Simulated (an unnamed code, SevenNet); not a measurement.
**ZrO2 (P4₂/nmc, No. 137; high-temperature phase): properties by level of theory**

```csv
level (code),equilibrium lattice constant a (Å),lattice parameter c (Å)
SevenNet-0 (SevenNet),3.643,5.311
PBE (unnamed code),3.621,5.283
r²SCAN (unnamed code),(withheld),5.228
r²SCAN+rVV10 (unnamed code),3.594,5.202
HSE06 (unnamed code),3.588,5.201
```

Question: Some entries are withheld; supply them.

Answer: 
- r²SCAN (unnamed code), equilibrium lattice constant a (Å): 3.601

The unnamed code's density-functional and Hartree–Fock values are scalar-relativistic unless marked +SOC, with PAW data made under PBE.

Static lattice: no zero-point or thermal effects.
